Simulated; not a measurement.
**How the band gap of GaS (P6₃/mmc, No. 194; start mp-556742) moves with the method**

No measured value is used here. This is a layered polytype in which the Ga atoms of neighbouring layers lie straight above one another; ordinary β-GaS has the same space group but another stacking.

```tsv
level (code)	value (eV)	cell (Å³/atom)
LDA	1.34	20.50
PBE	2.03	25.42
PBEsol	___	22.28
PBE-D3(BJ)	1.53	21.43
PBE-D4	1.44	21.06
```

Question: Some entries are withheld; supply them.

Answer: 
- PBEsol, value (eV): 1.85

Computed values are for a static lattice. Levels without +SOC have no spin–orbit coupling; where heavier elements are present it shifts gaps, mostly down, and can invert bands.  LDA, PBE, PBEsol, PBE-D3(BJ), PBE-D4: the gap is read on the k mesh or supercell of the run alone and can be too large. LDA, PBE, PBEsol, PBE-D3(BJ), PBE-D4: the relaxation could not lower the start's symmetry, so the cell can be a saddle point above a distorted one. Each level is taken at its own relaxed cell. The program's density-functional and Hartree–Fock values are scalar-relativistic unless marked +SOC, with PAW data made under PBE.

A start named mp-… is a Materials Project structure, which can be a computed phase never made.
